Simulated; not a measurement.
Consider ZnSe in the zinc blende structure (space group F-43m, No. 216; a = 5.665 Å).

Calculations: r2SCAN (PAW; 500 eV plane waves; scalar-relativistic without spin-orbit coupling).

One change was made to it. Results:

The Fermi level relative to the doped band's edge (positive inside the band; to 0.05 eV) amounts to +0.30 eV; the gap character remains direct at Γ; the gap between the host's bands goes up by 0.05 eV to 1.92 eV.

**Question.** Which change produced these results?
A. holes 2.0×10^21 cm⁻³
B. electrons 1.0×10^22 cm⁻³
C. electrons 2.0×10^21 cm⁻³
D. holes 1.0×10^22 cm⁻³

**Answer.** A, holes 2.0×10^21 cm⁻³. For comparison, the Fermi level from band edge in the other runs: holes 1.0×10^22 cm⁻³ gives +0.70 eV; electrons 2.0×10^21 cm⁻³ gives +1.45 eV; electrons 1.0×10^22 cm⁻³ gives +2.00 eV.

Charged cell with a jellium background: band edges are those of the host's band count, and energies are not comparable with the neutral cell. Relaxations can't break the symmetry they start with, and stability was not tested.
